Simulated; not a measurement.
One thermal frame of KZnF3 (cubic perovskite), cell K8Zn8F24, started from the crystal [in the run: it stayed crystalline; mean temperature 570 K (target 570 K); density 3.65 g/cm³, volume +11 % from the start crystal's], 570 K, computed (plane waves, PAW) at several levels on the same positions and k-sampling (Γ only); no spin polarisation or spin-orbit coupling.

The frame comes from MD with PBE. The base level is PBE (cutoff 420 eV), whose static pressure on this k-sampling is -0.7 GPa. On the run's last frame a denser k-mesh moved the forces by 0.007 eV/Å rms, the static pressure by 0.02 GPa and the free energy by 0 meV/atom, which is about how far such values are converged. That check is the base level's. Differences between levels on one k-sampling err less than the absolute values. Cutoffs of the other levels: 500 eV for r2SCAN, the files' default (420 eV for most) otherwise. Volume per atom 14.69 Å³.

| level | static pressure less the base's (GPa) | rms force change from the base (eV/Å) | gap at the supercell's Γ (eV) | cost |
|---|---|---|---|---|
| PBE | 0 | 0 | 3.16 | (base) |
| r2SCAN | [?] | [?] | [?] | (not compared) |

**Question.** Some entries are withheld; supply them.

**Answer.** 
- r2SCAN, static pressure less the base's (GPa): -4.1
- r2SCAN, rms force change from the base (eV/Å): 0.04
- r2SCAN, gap at the supercell's Γ (eV): 3.87

The program is a quantum-chemistry and plane-wave code.
